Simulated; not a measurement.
Short convergence ladders for LaO2 (Pm, 6 atoms in the cell)

```yaml
crystal:
  lattice:
    - [4.32003, 0.00000, 0.00000]
    - [0.00000, 3.94590, 0.00000]
    - [-1.10215, 0.00000, 6.28707]
  atoms:
    - { symbol: La, position: [0.80673, 0.75000, 0.20741] }
    - { symbol: La, position: [0.19530, 0.25000, 0.80054] }
    - { symbol: O, position: [0.17309, 0.75000, 0.54551] }
    - { symbol: O, position: [0.82691, 0.25000, 0.45449] }
    - { symbol: O, position: [0.25542, 0.75000, 0.03086] }
    - { symbol: O, position: [0.74458, 0.25000, 0.96914] }
```

Base method: PBEsol, default PAW files made with PBE (plane waves).

Base settings: basis.ecutwfc = 420 eV; kpoints.mp_grid.grid = 7 7 4; hamiltonian.xc = pbesol; hamiltonian.pseudopotentials = {kind: paw} (the program's default PAW files); scf.occupations.method = gaussian; scf.occupations.width = 0.1 eV.

The count of work is k-points × plane waves × bands × iterations; it is no time. Core times come from one kind of shared machine, to one figure; runs under 30 s give none.

**Shifted k-point meshes**

In this ladder: kpoints.mp_grid.shift = 0.5 0.5 0.5.

Only quantities that move along the ladder and can be compared are tabulated.

```csv
kpoints.mp_grid.grid,free energy less the last step's (meV/atom),pressure (GPa),largest difference of a force vector from the last step's (eV/Å),count of work / last
2 2 1,-44.16,-5.82,0.270,0.0013
2 2 2,-23.21,-5.74,0.190,0.0031
2 3 2,-2.67,-5.32,0.078,0.0067
4 4 3,-0.15,-5.32,0.050,0.020
5 5 3,0.67,-5.24,0.021,0.040
6 6 4,0.05,-5.30,0.015,0.060
15 16 10,0.00,-5.28,0.000,1.0
```

Coarsest kpoints.mp_grid.grid that holds the forces within 0.01 eV/Å: not settled: the last two steps still differ by 0.015 eV/Å, over half the tolerance, so the ladder does not show it.

Coarsest kpoints.mp_grid.grid that holds the pressure within 0.2 GPa of the last step, with all finer ones: 2 3 2, at 0.0067 of the last step's count of work; the step before is off by 0.45 GPa.

Coarsest kpoints.mp_grid.grid that holds the free energy within 5 meV/atom of the last step, with all finer ones: 2 3 2, at 0.0067 of the last step's count of work; the step before is off by 23 meV/atom.

**The k-point mesh at a smearing width of 0.3 eV**

In this ladder: scf.occupations.width = 0.3 eV.

Only quantities that move along the ladder and can be compared are tabulated.

| kpoints.mp_grid.grid | free energy less the last step's (meV/atom) | pressure (GPa) | largest difference of a force vector from the last step's (eV/Å) | count of work / last |
|---|---|---|---|---|
| 3 3 2 | -1.03 | -5.23 | 0.068 | 0.019 |
| 5 5 4 | -0.01 | -5.12 | 0.005 | 0.080 |
| 7 8 5 | 0.00 | -5.11 | 0.000 | 0.22 |
| 10 11 7 | 0.00 | -5.11 | 0.000 | 0.52 |
| 13 13 9 | 0.00 | -5.11 | 0.000 | 1.0 |

Coarsest kpoints.mp_grid.grid that holds the forces within 0.02 eV/Å of the last step, with all finer ones: 5 5 4, at 0.080 of the last step's count of work; the step before is off by 0.068 eV/Å.

Coarsest kpoints.mp_grid.grid that holds the free energy within 0.5 meV/atom of the last step, with all finer ones: 5 5 4, at 0.080 of the last step's count of work; the step before is off by 1.0 meV/atom.

Coarsest kpoints.mp_grid.grid that holds the pressure within 0.1 GPa of the last step, with all finer ones: 5 5 4, at 0.080 of the last step's count of work; the step before is off by 0.11 GPa.

**The mesh under tetrahedron occupations**

In this ladder: scf.occupations.method = tetrahedron; scf.occupations.width = default.

Only quantities that move along the ladder and can be compared are tabulated.

| kpoints.mp_grid.grid | free energy less the last step's (meV/atom) | pressure (GPa) | largest difference of a force vector from the last step's (eV/Å) | count of work / last | core time / last (rough) |
|---|---|---|---|---|---|
| 3 4 2 | 0.95 | -5.23 | 0.069 | 0.019 | – |
| 4 4 3 | -1.18 | -5.23 | 0.037 | 0.032 | – |
| 5 5 4 | -0.95 | -5.33 | 0.050 | 0.057 | – |
| 8 8 5 | -0.12 | -5.30 | 0.012 | 0.16 | 0.2 |
| 12 13 8 | 0.00 | -5.31 | 0.005 | 0.48 | 0.5 |
| 15 16 10 | 0.00 | -5.31 | 0.000 | 1.0 | 1 |

Coarsest kpoints.mp_grid.grid that holds the pressure within 0.05 GPa of the last step, with all finer ones: 5 5 4, at 0.057 of the last step's count of work; the step before is off by 0.08 GPa.

Coarsest kpoints.mp_grid.grid that holds the free energy within 0.5 meV/atom of the last step, with all finer ones: 8 8 5, at 0.16 of the last step's count of work and about 0.2 of the last step's time; the step before is off by 0.95 meV/atom.

On the base run: the starting cell comes from a database of computed structures (which also holds hypothetical and non-ambient phases and stackings), without a prior relaxation at this level. Its lattice was rescaled by up to half a per cent. One atom was moved a little off its site on purpose. In the base run, with a pressure of about -5 GPa the cell is away from its equilibrium volume at this level. The program's pressure includes its estimate of the finite-basis (Pulay) stress.

Keys are those of the program.
